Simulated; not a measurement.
Surface: Si(100) 2x1 dimer surface, one row of 4 dimers, 5 layers, bottom layer H-capped and fixed, every top atom capped by H; cell 7.7 x 15.3 Å; about 5 Å thick over the host's atoms, 24 atoms held; the lower dihydride is canted and the layers over it are shifted sideways by a few tenths of an Å, alike in all states. Method: PBE-D3(BJ) (plane waves to 420 eV, PAW). Sampling: 2x1x1 k points. The slab states were run without spin polarisation. A thicker slab, a larger cell or a denser mesh can move such energies by a tenth of an eV or more. Energies are static: no zero-point or thermal part. Each state was relaxed from one prepared geometry.

End state of this step: HF adds across Si-Si bond number 3 of a surface Si: F to it, H to its neighbour. Atoms near the product:

| atom | x (Å) | y (Å) | z (Å) |
|---|---|---|---|
| Si(0) | 1.663 | 15.982 | 7.606 |
| Si(2) | -3.608 | 15.986 | 7.601 |
| H(28) | -3.073 | 15.995 | 9.004 |
| H(29) | 1.141 | 15.987 | 9.013 |
| Si(33) | 1.667 | 12.153 | 7.604 |
| Si(34) | -1.265 | 13.741 | 10.734 |
| Si(35) | -3.605 | 12.205 | 7.595 |
| Si(37) | 1.052 | 14.066 | 6.389 |
| Si(39) | -2.983 | 14.094 | 6.380 |
| H(60) | -2.655 | 14.077 | 11.066 |
| H(62) | 1.162 | 12.123 | 9.016 |
| H(63) | -3.087 | 12.153 | 9.004 |
| F(p0) | -0.943 | 14.069 | 9.212 |
| H(p1) | -5.380 | 8.314 | 8.590 |
| F(q0) | -0.970 | 12.202 | 10.987 |
| H(q1) | -2.984 | 7.436 | 7.324 |
| F(r0) | -0.259 | 14.588 | 11.627 |
| H(r1) | -2.904 | 9.221 | 7.373 |

**Question.** What energy does it take to move SiHF3 into the gas, one a cell, with the surface relaxed behind it, and what are its closest contacts before it leaves?

**Answer.** 0.22 eV. Its closest contacts to the rest of the cell: F(p0)...H(29) 2.84 Å, H(60)...H(28) 2.85 Å, H(60)...H(63) 2.85 Å.
